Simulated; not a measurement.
Cs2AgBiBr6 with two functionals, pressure 30 GPa

Base system: Cs2AgBiBr6 (space group Fm-3m, No. 225; a = 11.477 Å).

(Cell as relaxed with PBE.)

Levels (PAW): PBE (420 eV, no spin-orbit coupling); r2SCAN (500 eV, scalar-relativistic without spin-orbit coupling).

Each level relaxes its own structure.

```tsv
base	PBE	r2SCAN
volume per atom	37.79 Å³	36.49 Å³
lattice parameter a	11.477 Å	11.343 Å
band gap	1.32 eV	1.67 eV
```

One thing is altered: cell and atoms relaxed at a pressure of 30 GPa within the cubic Fm-3m structure, which allows no tilting of the octahedra.

```csv
quantity,PBE,r2SCAN
gap character,"indirect, X → L","indirect, X → L"
lattice parameter a,9.892 Å,9.886 Å
shift of the gap caused by the change,-0.99 eV,-1.05 eV
```

PBE's lattice parameter a lies 0.006 Å above r2SCAN's (0.1 %); PBE's shift of the gap caused by the change lies 0.06 eV above r2SCAN's; the two agree on the gap character. Neither level is exact; r2SCAN is the comparison here, not a measurement.

Spin-orbit coupling, missing from the scalar runs, can matter with Bi. Load acts through the strain it causes; cell and atoms are relaxed under it. No phonon test of stability was made. Competing high-pressure phases were not computed.
